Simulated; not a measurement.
# GaSb (model structure, within 0.1 Å of Fm-3m, No. 225, 8 atoms in the cell): bulk modulus by level of theory

No measured value is used here.

```csv
level (code),value (GPa),cell (Å³/atom)
LDA,69.1,22.50
PBEsol,(withheld),23.11
r²SCAN,63.4,23.63
```

Task: What belongs in the gaps?

Result: 
- PBEsol, value (GPa): 64.7

LDA, PBEsol, r²SCAN: the bulk modulus is −V dP/dV from two relaxed cells at ±2 % in volume. Each level is taken at its own relaxed cell. Cutoffs differ between the levels. The program's density-functional and Hartree–Fock values are scalar-relativistic unless marked +SOC, with PAW data made under PBE.

A model structure was made by putting elements into a prototype or built by hand; it is no filed structure, need not be a known phase, and can be a saddle point held by its symmetry.
